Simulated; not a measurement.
Rock-salt LuN was calculated with r²SCAN (PAW).

Run with plane-wave cutoff 560 eV, 20×20×20 k mesh, Fermi–Dirac smearing 0.05 eV, scalar-relativistic PAW data made under PBE.

Cell (relaxed at this level):

```cif
data_LuN
_chemical_formula_sum 'Lu1 N1'
_space_group_name_H-M_alt 'P 1'
_space_group_IT_number 1
_cell_length_a 3.34966
_cell_length_b 3.34966
_cell_length_c 3.34966
_cell_angle_alpha 60.000
_cell_angle_beta 60.000
_cell_angle_gamma 60.000
loop_
_space_group_symop_operation_xyz
  'x, y, z'
loop_
_atom_site_label
_atom_site_type_symbol
_atom_site_fract_x
_atom_site_fract_y
_atom_site_fract_z
_atom_site_occupancy
Lu1 Lu 0.00000 0.00000 0.00000 1
N1 N 0.50000 0.50000 0.50000 1
```

Problem. Predict the band gap, Γ–Γ gap and bulk modulus.

Solution. 
- band gap = 0.20 eV (on the SCF k mesh)
- Γ–Γ gap = 3.55 eV
- bulk modulus = 186 GPa

Note: the bulk modulus is −V dP/dV from two relaxed cells at ±2 % in volume.

Spin–orbit coupling is not included; it can close the smallest gap of 0.20 eV.

Computed values are for the static lattice.

The result took roughly 2.2 core-minutes.

The program is an electronic-structure code.
